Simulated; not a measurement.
Start from BaCd$_{2}$P$_{2}$ (space group P-3m1, No. 164; a cell from a computed database, its experimental status unchecked).

```
CELL_PARAMETERS angstrom
      4.36824     0.00000     0.00000
     -2.18412     3.78301     0.00000
      0.00000     0.00000     7.46770
ATOMIC_POSITIONS crystal
  Ba 0.00000 0.00000 0.00000
  Cd 0.66667 0.33333 0.36865
  Cd 0.33333 0.66667 0.63135
  P  0.66667 0.33333 0.73477
  P  0.33333 0.66667 0.26523
```

Levels (PAW): PBEsol (420 eV, no spin-orbit coupling); HSE06 (420 eV, no spin-orbit coupling).

Its gap is 0.77 eV with PBEsol and 1.60 eV with HSE06.

Modification: the cell is scaled by 1.0241 in all directions, atoms relaxed at fixed cell.

With PBEsol the gap becomes 0.59 eV.

If the HSE06 correction stayed the same, what would the HSE06 gap be, and what does the HSE06 run give?

A rigid correction of +0.83 eV gives 1.42 eV. The HSE06 run gives 1.37 eV, so the correction itself changes by -0.05 eV.

Single points use the geometry relaxed with PBEsol. The hybrid gap comes from the SCF mesh plus the semilocal run's edge points and a few special points and is an upper bound. The cells carry an imposed strain or load. No phonon test of stability was made.
